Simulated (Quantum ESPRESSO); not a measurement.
**Short convergence ladders for a (001) slab of Ca(HO)2 (cut from a parent of space group no. 164; 5 atoms in the cell)**

```
CELL_PARAMETERS angstrom
      3.56859     0.00000     0.00000
     -1.78430     3.09049     0.00000
      0.00000     0.00000    18.22191
ATOMIC_POSITIONS crystal
  Ca 0.00000 0.00000 0.50000
  H  0.66667 0.33333 0.38415
  H  0.33333 0.66667 0.61585
  O  0.66667 0.33333 0.43697
  O  0.33333 0.66667 0.56303
```

Base method: PBEsol, GBRV 1.5 ultrasoft (PBESOL) pseudopotentials (plane waves; Quantum ESPRESSO).

Base settings: ecutwfc = 40 Ry; ecutrho = 200 Ry; occupations = smearing; smearing = fermi-dirac; degauss = 0.0036749 Ry; potentials = {Ca: ca_pbesol_v1.uspp.F.UPF, H: h_pbesol_v1.4.uspp.F.UPF, O: o_pbesol_v1.2.uspp.F.UPF}; K_POINTS = automatic 4 4 1 0 0 0; conv_thr = 1e-11 Ry; mixing_beta = 0.3.

The count of work is k-points × plane waves × bands × iterations; it is no time. Core times come from one kind of shared machine, to one figure; runs under 30 s give none.

**The k-point mesh**

Only quantities that move along the ladder and can be compared are tabulated.

| K_POINTS | free energy less the last step's (meV/atom) | largest difference of a force vector from the last step's (eV/Å) | count of work / last | core time / last (rough) |
|---|---|---|---|---|
| automatic 2 2 1 0 0 0 | 20.36 | 0.066 | 0.040 | – |
| automatic 3 3 1 0 0 0 | 1.92 | 0.004 | 0.057 | – |
| automatic 4 4 1 0 0 0 | 0.29 | 0.001 | 0.091 | 0.2 |
| automatic 5 5 1 0 0 0 | 0.04 | 0.000 | 0.11 | – |
| automatic 6 6 1 0 0 0 | 0.00 | 0.000 | 0.16 | 0.2 |
| automatic 7 7 1 0 0 0 | 0.00 | 0.000 | 0.16 | – |
| automatic 8 8 1 0 0 0 | 0.00 | 0.000 | 0.27 | 0.2 |
| automatic 9 9 1 0 0 0 | 0.00 | 0.000 | 0.24 | 0.2 |
| automatic 11 11 1 0 0 0 | 0.00 | 0.000 | 0.40 | 0.3 |
| automatic 12 12 1 0 0 0 | 0.00 | 0.000 | 0.38 | 0.3 |
| automatic 15 15 1 0 0 0 | 0.00 | 0.000 | 0.58 | 0.4 |
| automatic 17 17 1 0 0 0 | 0.00 | 0.000 | 0.75 | 0.4 |
| automatic 20 20 1 0 0 0 | 0.00 | 0.000 | 1.0 | 1 |

Coarsest K_POINTS that holds the free energy within 5 meV/atom of the last step, with all finer ones: automatic 3 3 1 0 0 0, at 0.057 of the last step's count of work; the step before is off by 20 meV/atom.

Coarsest K_POINTS that holds the forces within 0.005 eV/Å of the last step, with all finer ones: automatic 3 3 1 0 0 0, at 0.057 of the last step's count of work; the step before is off by 0.066 eV/Å.

**The depth of the slab**

The mesh stays at the base's, so the ladder's end is converged at best in this setting alone.

Only quantities that move along the ladder and can be compared are tabulated.

| atoms | gap on the mesh (eV) | count of work / last | core time / last (rough) |
|---|---|---|---|
| 5 | 3.746 | 0.091 | 0.2 |
| 10 | 3.768 | 0.20 | 0.3 |
| 15 | 3.776 | 0.33 | 0.4 |
| 20 | 3.779 | 0.52 | 0.6 |
| 25 | 3.775 | 0.74 | 1 |
| 30 | 3.772 | 1.0 | 1 |

Smallest size that holds the gap on the mesh within 0.02 eV of the last step, with all finer ones: 10, at 0.20 of the last step's count of work and about 0.3 of the last step's time; the step before is off by 0.026 eV.

On the base run: the starting cell comes from a database of computed structures (which also holds hypothetical and non-ambient phases and stackings), without a prior relaxation at this level. The slab is cut from that crystal, and its faces are unrelaxed. Its lattice was rescaled by up to half a per cent. Spin polarisation is off, though cut faces can carry moments; a gap of a slab can lie between surface states.
